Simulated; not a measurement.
**Unnamed-code run on Cs2RbAlBr6 (Fm-3m, 10 atoms in the cell): self-consistent single point**

Method of the run: HSE06, default PAW files made with PBE (plane waves; the unnamed code).

This input was run:

Unnamed-code input:
```yaml
crystal:
  lattice:
    - [0.00000000, 5.88090500, 5.88090500]
    - [5.88090500, 0.00000000, 5.88090500]
    - [5.88090500, 5.88090500, 0.00000000]
  atoms:
    - { symbol: Cs, position: [0.75000000, 0.75000000, 0.75000000] }
    - { symbol: Cs, position: [0.25000000, 0.25000000, 0.25000000] }
    - { symbol: Rb, position: [0.50000000, 0.50000000, 0.50000000] }
    - { symbol: Al, position: [0.00000000, 0.00000000, 0.00000000] }
    - { symbol: Br, position: [0.78243000, 0.21757000, 0.21757000] }
    - { symbol: Br, position: [0.21757000, 0.78243000, 0.78243000] }
    - { symbol: Br, position: [0.21757000, 0.78243000, 0.21757000] }
    - { symbol: Br, position: [0.78243000, 0.21757000, 0.78243000] }
    - { symbol: Br, position: [0.21757000, 0.21757000, 0.78243000] }
    - { symbol: Br, position: [0.78243000, 0.78243000, 0.21757000] }
basis:
  ecutwfc: 420.0 eV
kpoints:
  mp_grid:
    grid: [2, 2, 2]
hamiltonian:
  xc: hse06
  pseudopotentials:
    kind: paw
scf:
  occupations:
    method: fixed
output:
  forces: true
  eigenvalues: true
  stress: true
```

Output, abridged:

```
WARN output.stress: scf.convergence.dr2_threshold = 1e-7 eV (the SCF's general default) is looser than the 1e-9 eV advised for a printed stress (1e-10 eV for …
WARN output.stress: scf.exx.energy_threshold = 1e-6 eV is looser than the 1e-7 eV advised for a stress under a hybrid functional (1e-8 eV for each atom of the …
WARN dft: RAYON_NUM_THREADS=1 ignored (pool sized by the plan → 1); use --threads N
Pseudopotentials: kind: paw
Pseudopotential: Cs, paw, valence charge 9
Pseudopotential: Rb, paw, valence charge 9
Pseudopotential: Al, paw, valence charge 3
Pseudopotential: Br, paw, valence charge 7
davidson cushion auto → on  (no smearing: the cushion is to keep the highest requested band from converging to the state above it …
Crystal: 10 atoms, lattice volume = 406.783 Å³
Basis set: ecut = 420 eV, 7823 PW (Γ), exchange–correlation on 120×120×120 points (8 copies of the dense FFT grid, shifted against one another)
Bands: 46, of which v1, the nominal top of the filled ones, is band 36 counted from 1 (35 counted from 0)
Symmetry: 48 space group operations
Space group: Fm-3m (ITA 225), of the structure as read, at distance tolerance 7.4e-5 Å
k-points: 3 of 8
PAW frozen core: Cs, regenerated for the run's functional, and the local potential with it
PAW frozen core: Rb, regenerated for the run's functional, and the local potential with it
PAW frozen core: Al, regenerated for the run's functional, and the local potential with it
PAW frozen core: Br, regenerated for the run's functional, and the local potential with it
Initial density: superposition of atomic densities (neutral atoms: chi_scale 0, normalization atom), corrected by the library's trained network
Initial wavefunctions: pseudopotential atomic-orbital guess
Eigensolver: davidson
Functional: x = pbe(κ = 0.804, μ = 0.2195149727645171), c = pbe(β = 0.06672455060314922), warm-up for x = pbe(κ = 0.804, μ = 0.2195149727645171) + 0.25 (exact − pbe) at short range (hse, ω = 0.20786987370883472 Å⁻¹), c = pbe(β = [...]
   [... inner SCF lines left out ...]
SCF 1 stopped early in 3 iterations: F = -31860.703285 eV  dr2 = 3.91e-4
Functional: x = pbe(κ = 0.804, μ = 0.2195149727645171) + 0.25 (exact − pbe) at short range (hse, ω = 0.20786987370883472 Å⁻¹), c = pbe(β = 0.06672455060314922); HSE06 as pw.x's `hse` composes it (authors' and Libxc's form: `xc: wpbeh`)
Exchange kernel: α = 0.2500, screened, ω = 0.2079 Å⁻¹, Wigner–Seitz truncation, v(0) = 1031.8434 eV·Å³, q-mesh 2×2×2, nearest image of the exchange supercell L = 16.63 Å, pair-density grid 30×30×30, without the augmentation charges, whose exchange [...]
SCF 2 stopped early in 7 iterations: F = -31885.372384 eV  dr2 = 6.57e-7
hybrid outer 1: dexx = +1.428e-2 eV, tail = 4.34e-5 eV
Exchange kernel: α = 0.2500, screened, ω = 0.2079 Å⁻¹, Wigner–Seitz truncation, v(0) = 1031.8434 eV·Å³, q-mesh 2×2×2, nearest image of the exchange supercell L = 16.63 Å, pair-density grid 30×30×30, without the augmentation charges, whose exchange [...]
SCF 3 converged in 4 iterations: F = -31885.373940 eV  dr2 = 1.49e-9
hybrid outer 2: dexx = +7.332e-7 eV, tail = 1.99e-8 eV, Δε = 6.42e-4 eV (about 1.18e-5 eV left of the loop's levels), ΔF = 9.70e-4 eV/Å (tail 4.14e-4)
hybrid SCF converged: 2 outer / 11 inner (+3 warm-up), last move |dexx| = 7.33e-7 eV, tail = 1.99e-8 eV
Stability not checked (fock_operator)
Free energy (F): -31885.373940 eV
Frozen-core exchange: fock
Harris-Foulkes:  -31885.373940 eV  (|F-HF|=4.47e-10)
Internal energy: -31885.373940 eV  (E = F + TS)
E sigma→0 (E₀):  -31885.373940 eV
Fermi energy:    0.727125 eV
--- Per-component energies (eV) ---
  E_band       = -451.266839
  E_kinetic    = 1299.081295
  E_local      = -2671.372988  (includes V_loc(G=0)·N_el)
  E_nonlocal   = 660.265776
  E_hartree    = 773.023039
  E_xc         = -1668.002788
  E_vxc        = -836.743425  (∫ρ·V_xc dr)
  E_exx        = -135.349484  (= α·E_x^exact, valence–valence)
  E_paw        = -27024.960994  (= ΣΔE_a)
  E_vpaw       = -177.844061  (= ΣTr[D̂ρ^β])
  E_aug_tail   = -0.000006  (compensation charges beyond the density's cutoff)
  E_ewald      = -3115.148930
  E_core_change = -2.908859  (= ΣΔE_core)
  E_smearing   = -0.000000  (= −TS)
  E_closure    = -0.000002  (closes the sum)
  Σ components = -31885.373940   (vs F -31885.373940, Δ=0.00e0)
--- Forces (eV/Å), atoms counted from 1 ---
  atom   1  Cs    -0.00000000     0.00000000    -0.00000000
  atom   2  Cs    -0.00000000     0.00000000     0.00000000
  atom   3  Rb     0.00000000     0.00000000     0.00000000
  atom   4  Al     0.00000000     0.00000000    -0.00000000
  atom   5  Br    -0.30083061     0.00000000     0.00000000
  atom   6  Br     0.30083061    -0.00000000    -0.00000000
  atom   7  Br    -0.00000000    -0.30083061     0.00000000
  atom   8  Br     0.00000000     0.30083061    -0.00000000
  atom   9  Br    -0.00000000    -0.00000000    -0.30083061
  atom  10  Br    -0.00000000    -0.00000000     0.30083061
  max |Σ_I F_I| component: 1.01e-18 eV/Å
--- Stress (GPa, compression-positive) ---
       -1.079162      -0.000000       0.000000
        0.000000      -1.079162      -0.000000
        0.000000      -0.000000      -1.079162
  P = ⅓ Tr σ = -1.0792 GPa (-10.792 kbar)
  The stress holds the Pulay correction. Without it, at fixed plane waves, as pw.x and ABINIT print it: P = -1.1126 GPa
--- Band table (eV) ---
  k-point 0: bands = ["-26.1985", "-20.6964", "-20.6934", "-13.8202", "-13.3153", "-13.3153", "-13.3153", "-13.0666", "-13.0666", "-9.1593", "-9.1593", "-9.1593", "-6.5413", "-6.5413", "-6.5413", "-6.5026", "-6.5026", "-6.5026", "-4.1784", [...]
  k-point 1: bands = ["-26.1985", "-20.6948", "-20.6948", "-13.8205", "-13.3197", "-13.2856", "-13.2856", "-13.1025", "-13.1025", "-9.1808", "-9.1481", "-9.1481", "-6.5138", "-6.5138", "-6.5105", "-6.5105", "-6.4901", "-6.4876", "-3.9645", [...]
  k-point 2: bands = ["-26.1985", "-20.6953", "-20.6943", "-13.8005", "-13.3198", "-13.3198", "-13.3189", "-13.0975", "-13.0648", "-9.1576", "-9.1576", "-9.1561", "-6.5137", "-6.5137", "-6.4960", "-6.4928", "-6.4928", "-6.4818", "-4.0524", [...]
```

The run converged, with 14 iterations in all over 3 SCF loops.

The starting cell comes from a database of computed structures (which also holds hypothetical and non-ambient phases and stackings), without a prior relaxation at this level. Its lattice was rescaled by a random factor within 2.5 % of one. The unnamed code's pressure includes its estimate of the finite-basis (Pulay) stress.

Cost on one core of a shared machine: roughly 2 min.
